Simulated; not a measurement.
Starting structure for Br on the 1x1 (100) surface of monoclinic HfO2 (cut with top plane 2 O), one in a 1x1 cell, started at the site 'over Hf at depth 1.0 Å'.

Host crystal: monoclinic HfO2, with a band gap (PBE, scalar-relativistic without spin-orbit coupling).

```yaml
crystal:
  lattice:
    - [5.21201, 0.00000, 0.00000]
    - [0.00000, 5.35246, 0.00000]
    - [0.00000, 0.00000, 28.50000]
  atoms:
    - { symbol: O, position: [0.18629, 0.86339, 0.33630] }
    - { symbol: O, position: [0.31371, 0.36339, 0.33630] }
    - { symbol: Hf, position: [0.07292, 0.16028, 0.37287] }
    - { symbol: Hf, position: [0.42708, 0.66028, 0.37287] }
    - { symbol: O, position: [0.73895, 0.90072, 0.39944] }
    - { symbol: O, position: [0.76105, 0.40072, 0.39944] }
    - { symbol: O, position: [0.24321, 0.43921, 0.42373] }
    - { symbol: O, position: [0.25679, 0.93921, 0.42373] }
    - { symbol: Hf, position: [0.55357, 0.17504, 0.45058] }
    - { symbol: Hf, position: [0.94643, 0.67504, 0.45058] }
    - { symbol: O, position: [0.66702, 0.50181, 0.48738] }
    - { symbol: O, position: [0.83298, 0.00181, 0.48738] }
    - { symbol: O, position: [0.16702, 0.67450, 0.51262] }
    - { symbol: O, position: [0.33298, 0.17450, 0.51262] }
    - { symbol: Hf, position: [0.05357, 0.00128, 0.54942] }
    - { symbol: Hf, position: [0.44643, 0.50128, 0.54942] }
    - { symbol: O, position: [0.74321, 0.73711, 0.57627] }
    - { symbol: O, position: [0.75679, 0.23711, 0.57627] }
    - { symbol: O, position: [0.23895, 0.27559, 0.60056] }
    - { symbol: O, position: [0.26105, 0.77559, 0.60056] }
    - { symbol: Hf, position: [0.57292, 0.01603, 0.62713] }
    - { symbol: Hf, position: [0.92708, 0.51603, 0.62713] }
    - { symbol: O, position: [0.68629, 0.31293, 0.66370] }
    - { symbol: O, position: [0.81371, 0.81293, 0.66370] }
    - { symbol: Br, position: [0.57292, 0.01603, 0.73318] }
```

All values below come from PBE (plane waves to 420 eV, PAW).

Model: 25-atom slab, 9.3 Å thick at the start under the adsorbate (thin: gaps and levels are the slab's own), 4x4x1 mesh, Fermi-Dirac 0.01 eV, dipole correction, 12 atoms held, the rest relaxed; no symmetry held; spin-polarised, no spin-orbit, no U, no dispersion correction. Held atoms (counted from 1): 1, 2, 3, 4, 5, 6, 7, 8, 9, 10, 11, 12.

**Question.** Which atoms move most when this structure relaxes, how far, and what energy is gained?

**Answer.** the energy falls by 1.06 eV. The run ends with a moment of 1.0 μB a cell. At the end it is bonded to Hf. In PBE it is, or lies within 0.03 eV of, the lowest of the starts that converged. Moves over a fifth of the largest (Å, atoms counted from 1):

```json
[
 {"atom": "Br25", "Δx": "-1.82", "Δy": "-0.25", "Δz": "-0.77"}
]
```

Path of the relaxation:

```csv
step,E − E_final (eV),largest force component (eV/Å)
1,1.063,0.906
4,0.614,0.429
8,0.257,0.191
11,0.193,0.175
14,0.121,0.277
17,0.043,0.184
21,0.001,0.061
24,0.000,0.020
```
